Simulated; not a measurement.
Starting structure for Co on the 1x1 (10-10) surface of wurtzite ZnO (cut with top plane O + Zn), one in a 2x1 cell, started at the site 'bridge Zn-Zn (span 3.3 Å) #2'.

Host crystal: wurtzite ZnO, with a band gap (PBE, scalar-relativistic without spin-orbit coupling).

```xyz
33
Lattice="6.5590 0.0000 0.0000 0.0000 5.2938 0.0000 0.0000 0.0000 28.5000" Properties=species:S:1:pos:R:3 pbc="T T T"
O      1.6397     1.9980     9.5337
O      4.9192     1.9980     9.5337
Zn     1.6397     5.4592     9.8703
Zn     4.9192     5.4592     9.8703
O      0.0000     4.6170    10.4747
O      3.2795     4.6170    10.4747
Zn     0.0000     2.6193    10.3425
Zn     3.2795     2.6193    10.3425
O      0.0000     1.9680    12.3364
O      3.2795     1.9680    12.3364
Zn     0.0000     5.2726    12.4339
Zn     3.2795     5.2726    12.4339
O      1.6397     4.6064    13.3227
O      4.9192     4.6064    13.3227
Zn     1.6397     2.5965    13.2567
Zn     4.9192     2.5965    13.2567
O      1.6397     1.9595    15.1773
O      4.9192     1.9595    15.1773
Zn     1.6397     5.2434    15.2433
Zn     4.9192     5.2434    15.2433
O      0.0000     4.6149    16.1636
O      3.2795     4.6149    16.1636
Zn     0.0000     2.6257    16.0661
Zn     3.2795     2.6257    16.0661
O      0.0000     1.9701    18.0253
O      3.2795     1.9701    18.0253
Zn     0.0000     5.2662    18.1575
Zn     3.2795     5.2662    18.1575
O      1.6397     4.6449    18.9663
O      4.9192     4.6449    18.9663
Zn     1.6397     2.8123    18.6297
Zn     4.9192     2.8123    18.6297
Co     0.8199     1.3924    20.5863
```

Level of theory: PBE (plane waves to 420 eV, PAW).

Set-up: 33 atoms, 9.4 Å thick at the start under the adsorbate (thin: gaps and levels are the slab's own); mesh 3x4x1; 0.01 eV smearing; dipole correction on; 16 atoms held, the rest relaxed; no symmetry held; spin-polarised, no spin-orbit, no U, no dispersion correction. Held atoms (counted from 1): 1, 2, 3, 4, 5, 6, 7, 8, 9, 10, 11, 12, 13, 14, 15, 16.

Q: Which atoms move most when this structure relaxes, how far, and what energy is gained?

A: the energy falls by 1.19 eV. The run ends with a moment of 3.0 μB a cell. At the end it is bonded to O + Zn. In PBE it is, or lies within 0.03 eV of, the lowest of the starts that converged. Moves over a fifth of the largest (Å, atoms counted from 1):

```csv
atom,Δx,Δy,Δz
Co33,0.81,-0.98,-0.11
Zn31,0.00,-0.31,0.51
```

Path of the relaxation:

```json
[
 {"step": "1", "E − E_final (eV)": "1.190"},
 {"step": "2", "E − E_final (eV)": "0.940"},
 {"step": "4", "E − E_final (eV)": "0.445"},
 {"step": "5", "E − E_final (eV)": "0.181"},
 {"step": "7", "E − E_final (eV)": "0.018"},
 {"step": "8", "E − E_final (eV)": "0.012"},
 {"step": "10", "E − E_final (eV)": "0.000"},
 {"step": "11", "E − E_final (eV)": "0.000"}
]
```
